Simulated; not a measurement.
```
CELL_PARAMETERS angstrom
      3.37198     0.00000     0.00000
     -1.68599     2.92022     0.00000
      0.00000     0.00000    44.70000
ATOMIC_POSITIONS crystal
  S  0.66667 0.33333 0.21337
  Ti 0.00000 0.00000 0.24547
  S  0.33333 0.66667 0.27725
  S  0.66667 0.33333 0.34089
  Ti 0.33333 0.66667 0.37291
  S  0.00000 0.00000 0.40466
  S  0.66667 0.33333 0.46810
  Ti 0.00000 0.00000 0.50010
  S  0.33333 0.66667 0.53186
  S  0.66667 0.33333 0.59522
  Ti 0.33333 0.66667 0.62721
  S  0.00000 0.00000 0.65899
  S  0.66667 0.33333 0.72271
  Ti 0.00000 0.00000 0.75464
  S  0.33333 0.66667 0.78664
```

Level of theory: PBE+D3(BJ) (plane waves to 420 eV, PAW). Scalar-relativistic, without spin–orbit coupling; the runs are not spin-polarised. Its k-point mesh 12×12×1, Fermi–Dirac width 0.05 eV. A dipole correction is on.

Problem. Name the layers and their stacking, and give its main results.

Solution. 5 layers of TiS2, started at antiparallel, shifted by (1/3,2/3) (TiS2 octahedral (1T); facing atoms over hollows or bridges).
```
Property                                                                Value
-----------------------------------------------------------  ----------------
step of the vacuum level across the stack (top less bottom)          -0.06 eV
work functions of the lower and upper faces                  5.83 and 5.77 eV
```
